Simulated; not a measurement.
Unnamed-code run on Y₂O₃ (Ia-3, 40 atoms in the cell): self-consistent single point

Method of the run: PBE, PAW files (plane waves; the unnamed code).

The input file:

Unnamed-code input:
```yaml
crystal:
  lattice:
    - [-5.311402, 5.311402, 5.311402]
    - [5.311402, -5.311402, 5.311402]
    - [5.311402, 5.311402, -5.311402]
  atoms:
    - { symbol: Y, position: [0.500000, 0.500000, 0.500000] }
    - { symbol: Y, position: [0.500000, 0.000000, 0.000000] }
    - { symbol: Y, position: [0.000000, 0.000000, 0.500000] }
    - { symbol: Y, position: [0.000000, 0.500000, 0.000000] }
    - { symbol: Y, position: [0.250000, 0.716500, 0.466500] }
    - { symbol: Y, position: [0.750000, 0.783500, 0.033500] }
    - { symbol: Y, position: [0.466500, 0.250000, 0.716500] }
    - { symbol: Y, position: [0.033500, 0.750000, 0.783500] }
    - { symbol: Y, position: [0.716500, 0.466500, 0.250000] }
    - { symbol: Y, position: [0.783500, 0.033500, 0.750000] }
    - { symbol: Y, position: [0.750000, 0.283500, 0.533500] }
    - { symbol: Y, position: [0.250000, 0.216500, 0.966500] }
    - { symbol: Y, position: [0.533500, 0.750000, 0.283500] }
    - { symbol: Y, position: [0.966500, 0.250000, 0.216500] }
    - { symbol: Y, position: [0.283500, 0.533500, 0.750000] }
    - { symbol: Y, position: [0.216500, 0.966500, 0.250000] }
    - { symbol: O, position: [0.536100, 0.773700, 0.543400] }
    - { symbol: O, position: [0.730300, 0.992700, 0.956600] }
    - { symbol: O, position: [0.769700, 0.726300, 0.262400] }
    - { symbol: O, position: [0.963900, 0.507300, 0.237600] }
    - { symbol: O, position: [0.543400, 0.536100, 0.773700] }
    - { symbol: O, position: [0.956600, 0.730300, 0.992700] }
    - { symbol: O, position: [0.262400, 0.769700, 0.726300] }
    - { symbol: O, position: [0.237600, 0.963900, 0.507300] }
    - { symbol: O, position: [0.773700, 0.543400, 0.536100] }
    - { symbol: O, position: [0.992700, 0.956600, 0.730300] }
    - { symbol: O, position: [0.726300, 0.262400, 0.769700] }
    - { symbol: O, position: [0.507300, 0.237600, 0.963900] }
    - { symbol: O, position: [0.463900, 0.226300, 0.456600] }
    - { symbol: O, position: [0.269700, 0.007300, 0.043400] }
    - { symbol: O, position: [0.230300, 0.273700, 0.737600] }
    - { symbol: O, position: [0.036100, 0.492700, 0.762400] }
    - { symbol: O, position: [0.456600, 0.463900, 0.226300] }
    - { symbol: O, position: [0.043400, 0.269700, 0.007300] }
    - { symbol: O, position: [0.737600, 0.230300, 0.273700] }
    - { symbol: O, position: [0.762400, 0.036100, 0.492700] }
    - { symbol: O, position: [0.226300, 0.456600, 0.463900] }
    - { symbol: O, position: [0.007300, 0.043400, 0.269700] }
    - { symbol: O, position: [0.273700, 0.737600, 0.230300] }
    - { symbol: O, position: [0.492700, 0.762400, 0.036100] }
kpoints:
  mp_grid: { grid: [3, 3, 3] }
hamiltonian:
  xc: pbe
  pseudopotentials: { paw: { folder: ./paw }, kind: paw }
scf:
  occupations: { method: cold, width: 0.1 }
output:
  forces: true
  eigenvalues: true
  stress: true
```

Output, abridged:

```
WARN basis.ecutwfc = 420 eV, the default
WARN dft: RAYON_NUM_THREADS=1 ignored (pool sized by the plan → 1); use --threads N
Pseudopotentials: kind: paw
Pseudopotential: Y, paw, valence charge 11
Pseudopotential: O, paw, valence charge 6
Crystal: 40 atoms, lattice volume = 599.360 Å³
Basis set: ecut = 420 eV, 11849 PW (Γ), exchange–correlation on 128×128×128 points (8 copies of the dense FFT grid, shifted against one another)
Bands: 200, of which v1, the nominal top of the filled ones, is band 160 counted from 1 (159 counted from 0)
Symmetry: 24 space group operations
Space group: Ia-3 (ITA 206), of the structure as read, at distance tolerance 8.4e-5 Å
k-points: 4 of 27
Initial density: superposition of atomic densities (chi_scale 0.1, normalization cell, long waves kept (reshape's long-wave potential 0.00 eV rms))
Initial wavefunctions: pseudopotential atomic-orbital guess
Eigensolver: davidson
Functional: x = pbe(κ = 0.804, μ = 0.2195149727645171), c = pbe(β = 0.06672455060314922)
SCF iter   1: F=—  HF=-75284.514309 eV  |F-HF|=—  |Δ(HF+E_count)|=         —  Δρ=4.60e-2  dr2=1.67e1  ethr=3.10e-3  ⟨swp⟩=5.5  Hψ=2809  notcnv=0
all-band conjugate gradients solve this SCF's bands
preconditioner: auto → Resta (q_TF=auto, 2.457 Å⁻¹)
SCF iter   2: F=—  HF=-75282.027898 eV  |F-HF|=—  |Δ(HF+E_count)|=    2.49e0  S|Δr|=    0.00e0  Δρ=2.70e-2  dr2=5.91e0  ethr=3.10e-3  ⟨swp⟩=4.0  Hψ=1583  notcnv=0  defer=136
SCF iter   3: F=—  HF=-75281.257406 eV  |F-HF|=—  |Δ(HF+E_count)|=   7.70e-1  S|Δr|=    0.00e0  Δρ=6.00e-3  dr2=2.80e-1  ethr=1.85e-3  ⟨swp⟩=3.2  Hψ=1485  notcnv=0  defer=136
SCF iter   4: F=—  HF=-75281.336864 eV  |F-HF|=—  |Δ(HF+E_count)|=   7.95e-2  S|Δr|=    0.00e0  Δρ=5.83e-3  dr2=1.52e-1  ethr=8.74e-5  ⟨swp⟩=2.0  Hψ=1134  notcnv=0  defer=136
SCF iter   5: F=—  HF=-75281.324585 eV  |F-HF|=—  |Δ(HF+E_count)|=   1.23e-2  S|Δr|=    0.00e0  Δρ=8.09e-4  dr2=2.86e-3  ethr=4.75e-5  ⟨swp⟩=2.0  Hψ=1092  notcnv=0  defer=136
SCF iter   6: F=—  HF=-75281.332498 eV  |F-HF|=—  |Δ(HF+E_count)|=   7.91e-3  S|Δr|=    0.00e0  Δρ=1.15e-4  dr2=6.05e-5  ethr=8.93e-7  ⟨swp⟩=2.0  Hψ=1221  notcnv=0  defer=136
SCF iter   7: F=—  HF=-75281.333622 eV  |F-HF|=—  |Δ(HF+E_count)|=   1.12e-3  S|Δr|=    0.00e0  Δρ=2.51e-5  dr2=4.37e-6  ethr=1.89e-8  ⟨swp⟩=2.0  Hψ=1340  notcnv=0  defer=136
SCF iter   8: F=—  HF=-75281.333633 eV  |F-HF|=—  |Δ(HF+E_count)|=   1.12e-5  S|Δr|=    0.00e0  Δρ=4.92e-6  dr2=2.56e-7  ethr=1.37e-9  ⟨swp⟩=2.0  Hψ=1221  notcnv=0  defer=136
SCF iter   9: F=-75281.333634 eV  HF=-75281.333634 eV  |F-HF|=1.75e-8  |Δ(HF+E_count)|=   3.27e-7  S|Δr|=    0.00e0  Δρ=1.16e-6  dr2=8.60e-9  ethr=3.13e-11  ⟨swp⟩=13.8  Hψ=4008  notcnv=0
SCF 1 converged in 9 iterations: F = -75281.333634 eV  dr2 = 8.60e-9
SCF converged after 9 iterations
Stability not checked (fill_not_monotonic)
Free energy (F): -75281.333634 eV
Harris-Foulkes:  -75281.333634 eV  (|F-HF|=1.75e-8)
Internal energy: -75281.333634 eV  (E = F + TS)
E sigma→0 (E₀):  -75281.333634 eV
Fermi energy:    10.104450 eV
Step filling:    the computed levels leave a gap of 4.1721 eV = 41.7 smearing widths
--- Per-component energies (eV) ---
  E_band       = -1533.796286
  E_kinetic    = 9155.583067
  E_local      = -17352.363870  (includes V_loc(G=0)·N_el)
  E_nonlocal   = 1660.674768
  E_hartree    = 6089.727032
  E_xc         = -4624.598183
  E_vxc        = -5542.762457  (∫ρ·V_xc dr)
  E_paw        = -48945.720536  (= ΣΔE_a)
  E_vpaw       = -1634.399988  (= ΣTr[D̂ρ^β])
  E_aug_tail   = 0.018889  (compensation charges beyond the density's cutoff)
  E_ewald      = -21264.654800
  E_smearing   = 0.000000  (= −TS)
  E_closure    = -0.000000  (closes the sum)
  Σ components = -75281.333634   (vs F -75281.333634, Δ=0.00e0)
--- Forces (eV/Å), atoms counted from 1 ---
  atom   1  Y      0.00000000    -0.00000000     0.00000000
  atom   2  Y      0.00000000    -0.00000000     0.00000000
  atom   3  Y      0.00000000     0.00000000     0.00000000
  atom   4  Y      0.00000000    -0.00000000    -0.00000000
  atom   5  Y     -0.12382378     0.00000000     0.00000000
  atom   6  Y      0.12382378     0.00000000     0.00000000
   [... 29 lines left out ...]
  atom  36  O     -0.38504031     0.11457760    -0.01318227
  atom  37  O      0.01318227     0.38504031     0.11457760
  atom  38  O     -0.01318227     0.38504031    -0.11457760
  atom  39  O      0.01318227    -0.38504031    -0.11457760
  atom  40  O     -0.01318227    -0.38504031     0.11457760
  max |Σ_I F_I| component: 2.29e-16 eV/Å
--- Stress (GPa, compression-positive) ---
        1.627522      -0.000000       0.000000
       -0.000000       1.627522       0.000000
        0.000000       0.000000       1.627522
  P = ⅓ Tr σ = 1.6275 GPa (16.275 kbar)
  The stress holds the Pulay correction. Without it, at fixed plane waves, as pw.x and ABINIT print it: P = 1.3596 GPa
--- Band table (eV) ---
  k-point 0: bands = ["-31.6355", "-31.6278", "-31.6278", "-31.6278", "-31.4416", "-31.4190", "-31.4190", "-31.4049", "-31.4049", "-31.4049", "-31.4039", "-31.4039", "-31.4039", "-31.3822", "-31.3822", "-31.3765", "-12.6230", "-12.6230", "-12.6230", [...]
  k-point 1: bands = ["-31.6331", "-31.6292", "-31.6281", "-31.6281", "-31.4371", "-31.4253", "-31.4202", "-31.4163", "-31.4112", "-31.4067", "-31.3981", "-31.3937", "-31.3924", "-31.3854", "-31.3825", "-31.3785", "-12.5610", "-12.5530", "-12.5310", [...]
  k-point 2: bands = ["-31.6302", "-31.6302", "-31.6302", "-31.6278", "-31.4295", "-31.4285", "-31.4285", "-31.4193", "-31.4070", "-31.4070", "-31.3953", "-31.3953", "-31.3890", "-31.3832", "-31.3832", "-31.3816", "-12.5242", "-12.5242", "-12.4691", [...]
  k-point 3: bands = ["-31.6317", "-31.6297", "-31.6297", "-31.6270", "-31.4332", "-31.4261", "-31.4246", "-31.4164", "-31.4142", "-31.4106", "-31.3941", "-31.3926", "-31.3887", "-31.3850", "-31.3821", "-31.3799", "-12.5582", "-12.5187", "-12.5184", [...]
```

The run converged in 9 iterations.

The starting cell was generated: these elements placed on a structure prototype, without a prior relaxation; it need not be a known phase or ordering of this composition. The unnamed code's pressure includes its estimate of the finite-basis (Pulay) stress.
